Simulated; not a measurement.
Worked example: self-consistent single point of TiB₂ (P6mm, 3 atoms in the cell) in the unnamed code.

Method: PBE (plane waves, PAW; the unnamed code).

```
CELL_PARAMETERS angstrom
      1.50743    -2.61094     0.00000
      1.50743     2.61094     0.00000
      0.00000     0.00000     3.21385
ATOMIC_POSITIONS crystal
  Ti 0.00000 0.00000 0.01556
  B  0.33333 0.66667 0.50000
  B  0.66667 0.33333 0.50000
```

Reference input (self-consistent single point, DFT, PBE, plane waves, default PAW files): basis.ecutwfc = 30.9 Ry; kpoints.mp_grid.grid = 13 13 10; hamiltonian.xc = pbe; hamiltonian.pseudopotentials = {kind: paw} (the program's default PAW files); scf.occupations.method = fermi_dirac; scf.occupations.width = 0.0073 Ry. This run's input differs from it in these lines:

Unnamed-code input:
```diff
@@ -12,3 +12,3 @@
 kpoints:
-  mp_grid: { grid: [13, 13, 10] }
+  mp_grid: { grid: [30, 30, 24] }
 hamiltonian:
@@ -17,3 +17,3 @@
 scf:
-  occupations: { method: fermi_dirac, width: 0.0073 Ry }
+  occupations: { method: fermi_dirac, width: 0.022 Ry }
 output:
```

The program printed (abridged):

```
SCF iter   1: F=—  HF=-2814.737703 eV  |F-HF|=—  |Δ(HF+E_count)|=         —  Δρ=2.21e-3  dr2=6.88e-4  ethr=1.77e-3  ⟨swp⟩=4.5  Hψ=77853  notcnv=0
all-band conjugate gradients solve this SCF's bands
preconditioner: auto → none
SCF iter   2: F=—  HF=-2814.737295 eV  |F-HF|=—  |Δ(HF+E_count)|=   4.09e-4  Δρ=1.17e-3  dr2=2.10e-4  ethr=3.82e-6  ⟨swp⟩=1.5  Hψ=28761  notcnv=0
SCF iter   3: F=—  HF=-2814.737265 eV  |F-HF|=—  |Δ(HF+E_count)|=   3.00e-5  Δρ=1.00e-4  dr2=2.01e-6  ethr=1.16e-6  ⟨swp⟩=3.0  Hψ=28313  notcnv=0
SCF iter   4: F=—  HF=-2814.737272 eV  |F-HF|=—  |Δ(HF+E_count)|=   7.62e-6  Δρ=4.30e-5  dr2=5.52e-7  ethr=1.12e-8  ⟨swp⟩=2.3  Hψ=27063  notcnv=0
iter 5 did not close the SCF: its close was put off for the readings that it lacked (scf_convergence_deferred on its scf_iter line)
SCF iter   5: F=-2814.737272 eV  HF=-2814.737272 eV  |F-HF|=1.50e-9  |Δ(HF+E_count)|=   2.34e-7  Δρ=4.52e-6  dr2=2.95e-9  ethr=3.07e-9  ⟨swp⟩=2.4  Hψ=25020  notcnv=0
SCF iter   6: F=-2814.737272 eV  HF=-2814.737272 eV  |F-HF|=5.59e-11  |Δ(HF+E_count)|=   2.02e-9  Δρ=1.01e-6  dr2=2.16e-10  ethr=1.64e-11  ⟨swp⟩=1.6  Hψ=48611  notcnv=0
SCF 1 converged in 6 iterations: F = -2814.737272 eV  dr2 = 2.16e-10
Free energy (F): -2814.737272 eV
Internal energy: -2814.578367 eV  (E = F + TS)
E sigma→0 (E₀):  -2814.657820 eV
Entropy (-TS):   -0.158905 eV (-52.968 meV/atom)
Fermi energy:    15.346941 eV
--- Forces (eV/Å), atoms counted from 1 ---
  atom   1  Ti    -0.00000000     0.00000000    -0.74199842
  atom   2  B      0.00000000    -0.00000000     0.37099465
  atom   3  B      0.00000000     0.00000000     0.37099465
--- Stress (GPa, compression-positive) ---
        5.651223      -0.000000      -0.000000
       -0.000000       5.651223       0.000000
       -0.000000       0.000000       3.651065
  P = ⅓ Tr σ = 4.9845 GPa (49.845 kbar)
  The stress holds the Pulay correction. Without it, at fixed plane waves, as pw.x and ABINIT print it: P = 4.7624 GPa
```

The run converged in 6 iterations. Against the reference run the free energy drops by 20.3 meV/atom, the pressure goes from 4.31 to 4.98 GPa and the largest force goes from 0.756 to 0.742 eV/Å.

The starting cell has typed, rounded lattice constants, without a prior relaxation at this level. Its lattice was rescaled by up to half a per cent. One atom was moved a little off its site on purpose. Spin polarisation is off. With a pressure of about 5 GPa the cell is away from its equilibrium volume at this level. The unnamed code's pressure includes its estimate of the finite-basis (Pulay) stress.

Cost on one core of a shared machine: roughly 30 s.
